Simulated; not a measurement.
Starting geometry of a relaxation of a model of amorphous Hf₁₈O₃₅F₂, as a machine-learned potential (CHGNet) left it. It is a model cell: composition and starting density were chosen by hand, and all elements were melted together.

```
CELL_PARAMETERS angstrom
      8.93303     0.00000     0.00000
      0.00000     8.93303     0.00000
      0.00000     0.00000     8.93303
ATOMIC_POSITIONS crystal
  Hf 0.92878 0.63669 0.48290
  Hf 0.79856 0.50669 0.83818
  Hf 0.14880 0.46895 0.16093
  Hf 0.84470 0.32746 0.28639
  Hf 0.01778 0.98537 0.44261
  Hf 0.97224 0.13886 0.79972
  Hf 0.20685 0.12253 0.15030
  Hf 0.29418 0.22273 0.57911
  Hf 0.53870 0.49939 0.55203
  Hf 0.64302 0.81815 0.01563
  Hf 0.49106 0.49654 0.13777
  Hf 0.04394 0.79419 0.05418
  Hf 0.56357 0.11290 0.29323
  Hf 0.63407 0.85983 0.62750
  Hf 0.29580 0.95066 0.82143
  Hf 0.59421 0.16806 0.86290
  Hf 0.36288 0.77593 0.35546
  Hf 0.18524 0.52204 0.80250
  O  0.48610 0.26106 0.45424
  O  0.02034 0.27245 0.14534
  O  0.79610 0.12476 0.34599
  O  0.01719 0.53648 0.98194
  O  0.19045 0.75263 0.86462
  O  0.32605 0.49704 0.97807
  O  0.31879 0.31992 0.18766
  O  0.13039 0.78391 0.45799
  O  0.69940 0.64053 0.67392
  O  0.36645 0.11337 0.96279
  O  0.42780 0.54669 0.35047
  O  0.98337 0.55429 0.68406
  O  0.56759 0.93140 0.42598
  O  0.51134 0.73417 0.17510
  O  0.85190 0.78896 0.94205
  O  0.64250 0.32745 0.18065
  O  0.44650 0.08473 0.69144
  O  0.32256 0.44615 0.63222
  O  0.45038 0.72102 0.56539
  O  0.02803 0.47410 0.35437
  O  0.74919 0.48585 0.43287
  O  0.04867 0.96049 0.21998
  O  0.63771 0.04105 0.07011
  O  0.09579 0.01265 0.95309
  O  0.50815 0.84419 0.84209
  O  0.17023 0.16089 0.40423
  O  0.60645 0.37149 0.74923
  O  0.20533 0.68939 0.18584
  O  0.82608 0.28110 0.88868
  O  0.36265 0.99212 0.25056
  O  0.13442 0.29149 0.77558
  O  0.84911 0.84990 0.52805
  O  0.15042 0.02321 0.65848
  O  0.73971 0.02874 0.76490
  O  0.65916 0.57313 0.99603
  F  0.88948 0.71399 0.23743
  F  0.92499 0.17464 0.58107
```

All values below come from PBE, scalar-relativistic without spin-orbit coupling (plane waves to 420 eV, PAW). Sampling: the zone centre alone; Fermi-Dirac width 0.02 eV; no spin polarisation. The cell may change its shape at fixed volume.

Neighbours within Hf-Hf 3.34 Å, Hf-O 2.66 Å, Hf-F 2.55 Å, O-O 1.58 Å, O-F 1.48 Å, F-F 1.37 Å count as bonded. Two cations that share two anions don't count as bonded, nor two that share one unless they lie closer than Hf-Hf 3.25 Å.

### Question
What does the relaxation do?

### Answer
The energy falls by 14 meV/atom in 17 steps, and the largest force component goes from 0.38 to 0.007 eV/Å. The run converged. Stress components of up to 2.0 GPa stay. Mean coordination at one set of cut-offs (metal atoms count anions alone where O, N, F or Cl are present): Hf 6.17 to 6.33, O 3.06 to 3.14, F 2.00 to 2.00.

### Question
Which 6 atoms move most, and how (Å, apart from the cell's own change and a common shift)?

### Answer

```
atom     dx     dy     dz
----  -----  -----  -----
F54   -0.42   0.35  -0.49
O33   -0.03  -0.21  -0.31
O38   -0.06   0.18  -0.10
Hf1   -0.01  -0.01   0.18
O41    0.09  -0.07   0.08
Hf10   0.08  -0.05   0.08
```
